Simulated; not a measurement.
Functionals compared on H on the 1x1 (0001) surface of WC-type MoN (cut with top plane Mo), one in a 2x2 cell, started at the site 'bridge Mo-Mo (span 2.9 Å)', in the program (plane waves, PAW). The structure was relaxed with PBE; the other rows are single points on it, each with its references at the same level. Cutoff 420 eV.

Host crystal: WC-type MoN, a metal or without a clear band gap (PBE).

Slab: 29 atoms, 8.4 Å thick at the start under the adsorbate (thin: gaps and levels are the slab's own); k 6x6x1, smearing 0.1 eV, dipole-corrected; 12 atoms held, the rest relaxed; symmetry of the start imposed; no spin, no spin-orbit, no U, no dispersion correction. At the end it is bonded to 3 Mo. In PBE it is, or lies within 0.03 eV of, the lowest of the starts that converged. These notes are the PBE run's. Adsorption energies are against ½ H2(g). A negative adsorption energy means that the adsorbate is more stable on the surface than in its reference.

| functional | adsorption energy (eV) | work function of the top face (eV) | change of the work function (eV) | rough cost of the single point |
|---|---|---|---|---|
| PBE | -1.12 | 4.89 | 0.03 | – |
| RPBE | … | … | … | very roughly 110 core-seconds |

Problem. Some entries are withheld; supply them.

Solution. 
- RPBE, adsorption energy (eV): -0.97
- RPBE, work function of the top face (eV): 4.75
- RPBE, change of the work function (eV): 0.04

The program is a code for electronic structure.
